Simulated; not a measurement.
Bond-angle distributions (per cent of the angles at each element, bins of 10°) of a relaxed model of amorphous silicon carbide (Si₁₂₀C₇₂) at 2.81 g/cm³. Computed with PBE, scalar-relativistic without spin-orbit coupling (plane waves to 420 eV, PAW).

Preparation: random packing, a CHGNet melt and quench, and a DFT relaxation. The hot cell was widened where its pressure passed 15 GPa and brought back towards the set density. It is the lowest in DFT energy of 4 quenches. It is a model cell: composition and starting density were chosen by hand, and all elements were melted together. No dispersion term was used. Its density started from a set value of 2.81 and ended at 2.81 g/cm³. Cooling (nominally 430 K/ps over its main leg) ran many orders faster than in experiment, which tends to leave more defects and strain. Values belong to this one cell and scatter from quench to quench. The volume was held where the preparation left it and the shape relaxed, at a PBE pressure of 4.0 GPa. Stress components on the final sampling reach 4.1 GPa. On a 2×2×2 Γ-centred mesh force components of up to 0.22 eV/Å stay, since the relaxation ran on the zone centre alone.

Cut-offs for bonds: Si-Si 2.64 Å, Si-C 2.26 Å, C-C 1.78 Å.

| angle (°) | at Si | at C |
|---|---|---|
| 50-60 | 2 | 0 |
| 60-70 | 2 | 0 |
| 70-80 | 3 | 2 |
| 80-90 | 7 | 11 |
| 90-100 | 16 | 16 |
| 100-110 | 23 | 24 |
| 110-120 | 18 | 26 |
| 120-130 | 11 | 14 |
| 130-140 | 6 | 5 |
| 140-150 | 4 | 2 |
| 150-160 | 1 | 0 |
| 160-170 | 1 | 0 |
| 170-180 | 0 | 0 |

Angles below 50° are counted in the percentages but not listed, so the column at Si falls short of 100. Such sharp angles belong to three-membered rings.

The angles go with these counts of neighbours within the cut-offs, cation contacts included: Si mean 4.4, most often 4; C mean 3.9, most often 4.
